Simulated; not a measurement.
A self-consistent single point of zinc-blende GaN (not the wurtzite ground state) with its Ga atom displaced (Imm2, 2 atoms in the cell) with the unnamed code.

Level of theory: PBE (plane waves, PAW; the unnamed code).

The change in words: 1 x 1 x 1 supercell, one Ga atom moved by 0.02 angstrom along z. Reference geometry:
```
GaN
1.0
    0.00000     2.24870     2.24870
    2.24870     0.00000     2.24870
    2.24870     2.24870     0.00000
Ga N
1 1
Cartesian
  0.00000   0.00000   0.00000
  1.12435   1.12435   1.12435
```

Reference input (self-consistent single point, DFT, PBE, plane waves, default PAW files): basis.ecutwfc = 420 eV; kpoints.mp_grid.grid = 9 9 9; hamiltonian.xc = pbe; hamiltonian.pseudopotentials = {kind: paw} (the program's default PAW files); scf.occupations.method = fermi_dirac; scf.occupations.width = 0.02 eV. This run's input differs from it in these lines:

```diff
@@ -6,3 +6,3 @@
   atoms:
-    - { symbol: Ga, position: [0.000000, 0.000000, 0.000000] }
+    - { symbol: Ga, position: [0.004447, 0.004447, -0.004447] }
     - { symbol: N, position: [0.250000, 0.250000, 0.250000] }
```

Output (repeated stretches shortened):

```
SCF iter   1: F=—  HF=-4167.890078 eV  |F-HF|=—  |Δ(HF+E_count)|=         —  Δρ=6.30e-4  dr2=2.82e-5  ethr=1.77e-3  ⟨swp⟩=5.0  Hψ=8650  notcnv=0
all-band conjugate gradients solve this SCF's bands
preconditioner: auto → none
SCF iter   2: F=—  HF=-4167.890380 eV  |F-HF|=—  |Δ(HF+E_count)|=   3.02e-4  Δρ=3.40e-4  dr2=8.69e-6  ethr=1.57e-7  ⟨swp⟩=2.8  Hψ=3954  notcnv=0
SCF iter   3: F=—  HF=-4167.890422 eV  |F-HF|=—  |Δ(HF+E_count)|=   4.24e-5  Δρ=1.30e-4  dr2=1.32e-6  ethr=4.83e-8  ⟨swp⟩=2.0  Hψ=2651  notcnv=0
SCF iter   4: F=—  HF=-4167.890430 eV  |F-HF|=—  |Δ(HF+E_count)|=   8.09e-6  Δρ=2.30e-5  dr2=9.70e-8  ethr=7.33e-9  ⟨swp⟩=2.0  Hψ=2750  notcnv=0
iter 5 did not close the SCF: its close was put off for the readings that it lacked (scf_convergence_deferred on its scf_iter line)
SCF iter   5: F=-4167.890430 eV  HF=-4167.890430 eV  |F-HF|=2.11e-9  |Δ(HF+E_count)|=   4.24e-8  Δρ=9.88e-6  dr2=8.23e-9  ethr=5.39e-10  ⟨swp⟩=2.0  Hψ=2750  notcnv=0
SCF iter   6: F=-4167.890430 eV  HF=-4167.890430 eV  |F-HF|=5.09e-11  |Δ(HF+E_count)|=   4.53e-9  Δρ=1.39e-6  dr2=1.62e-10  ethr=4.57e-11  ⟨swp⟩=1.5  Hψ=5308  notcnv=0
SCF 1 converged in 6 iterations: F = -4167.890430 eV  dr2 = 1.62e-10
Free energy (F): -4167.890430 eV
Internal energy: -4167.890430 eV  (E = F + TS)
E sigma→0 (E₀):  -4167.890430 eV
Fermi energy:    10.647173 eV
--- Forces (eV/Å), atoms counted from 1 ---
  atom   1  Ga     0.00000000     0.00000000    -0.25311560
  atom   2  N     -0.00000000     0.00000000     0.25311518
--- Stress (GPa, compression-positive) ---
        6.346649       1.272118       0.000000
        1.272118       6.346649       0.000000
        0.000000       0.000000       6.289425
  P = ⅓ Tr σ = 6.3276 GPa (63.276 kbar)
  The stress holds the Pulay correction. Without it, at fixed plane waves, as pw.x and ABINIT print it: P = 5.8113 GPa
```

The run converged in 6 iterations. Against the reference run the free energy goes up by 1.3 meV/atom, the pressure hardly changes (6.29 to 6.33 GPa), the largest force goes from 0.000 to 0.253 eV/Å and the gap on the mesh goes from 1.758 to 1.720 eV.

The starting cell has typed, rounded lattice constants, without a prior relaxation at this level. Its lattice was rescaled by up to half a per cent. For this run, on top of that: 1 x 1 x 1 supercell, one Ga atom moved by 0.02 angstrom along z. With a pressure of about 6 GPa the cell is away from its equilibrium volume at this level. The unnamed code's pressure includes its estimate of the finite-basis (Pulay) stress. Without the estimate this run gives 5.81 GPa.

Keys are those of the unnamed code.
